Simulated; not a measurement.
For antifluorite K₂O, r²SCAN (plane waves, PAW) gives:

```
Item                                  Value
-----------------------------  ------------
lattice parameter a                 6.364 Å
bulk modulus                       32.4 GPa
cohesive energy                2.68 eV/atom
band gap at the measured cell       2.13 eV
```

Q: What does PBE0 (plane waves, PAW) give for the same quantities?

A: 
- lattice constant a: 6.392 Å (grows by 0.4 %)
- bulk modulus: 31.3 GPa (drops by 3.4 %)
- cohesive energy: 2.44 eV/atom (drops by 0.24 eV/atom)
- band gap at the measured cell: 3.73 eV (rises by 1.60 eV)

For comparison: lattice constant a 6.440 Å (measured, temperature not stated, no zero-point or thermal correction; as tabulated in Syrotyuk et al. (2015), arXiv:1510.06546).

Changes are worked out from the printed values.

Unless a cell is named, each level is at its own relaxed cell (r²SCAN 21.48, PBE0 21.76 Å³/atom).

Density-functional gaps are differences of (generalised) Kohn–Sham levels.

The program's density-functional and Hartree–Fock values are scalar-relativistic unless marked +SOC, with PAW data made under PBE.
